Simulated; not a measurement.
This concerns the strain energy of GaAs, cell A over cell B. The value is E(A) − E(B), in meV per atom.

A: GaAs (wurtzite, P6₃mc), 4 atoms in the cell, strained: lattice held at the given values; this is a cell whose start was taken from, or built on, an entry of a structure database, and that this text hasn't matched to a measured one, k-point mesh 8×8×5 on the run's own vectors.
```
GaAs
1.0
    4.15333     0.00000     0.00000
   -2.07667     3.59689     0.00000
    0.00000     0.00000     6.45439
Ga As
2 2
Direct
  0.33333   0.66667   0.99587
  0.66667   0.33333   0.49587
  0.33333   0.66667   0.37813
  0.66667   0.33333   0.87813
```

B: GaAs (wurtzite, P6₃mc), 4 atoms in the cell, strained: lattice held at the given values; this is a cell whose start was taken from, or built on, an entry of a structure database, and that this text hasn't matched to a measured one, k-point mesh 9×9×5 on the run's own vectors.
```yaml
crystal:
  lattice:
    - [3.99359, 0.00000, 0.00000]
    - [-1.99679, 3.45855, 0.00000]
    - [0.00000, 0.00000, 6.58611]
  atoms:
    - { symbol: Ga, position: [0.33333, 0.66667, 0.00007] }
    - { symbol: Ga, position: [0.66667, 0.33333, 0.50007] }
    - { symbol: As, position: [0.33333, 0.66667, 0.37393] }
    - { symbol: As, position: [0.66667, 0.33333, 0.87393] }
```

Plane-wave PAW calculations with the program, its PAW set soft_1, cutoff 420 eV, 500 eV for r2SCAN. The structures are at rest with PBE, within the held lattices; other levels are single points on them. HSE06 runs on coarser k-point meshes, mended by the PBE difference between the two meshes. Neutral cells; Fermi-Dirac smearing of at most 0.05 eV in the solids, energies taken to zero width. The lattices are those relaxed with PBE or held as stated, so at other levels the solids can be strained, which adds to the spread. A dispersion term (D3(BJ), or D4 for r2SCAN) was computed beside these levels and is taken off wherever the name lacks it. Space groups of crystals are read within 0.01 Å. No zero-point or thermal terms. The state moves with the level: A is free of partly filled levels with HSE06 but metallic or partly filled with PBE.

**Question.** What is the computed value (HSE06)?

**Answer.** 33 meV/atom for A less B, so GaAs (wurtzite, P6₃mc) (B) lies lower.

**Question.** What do the other levels give, and how wide is the spread?

**Answer.** 
```tsv
Functional	value (meV/atom)	less HSE06
PBE	12	-21
r2SCAN	38	5
```

The levels shown span 26 meV/atom, from PBE (12) to r2SCAN (38).
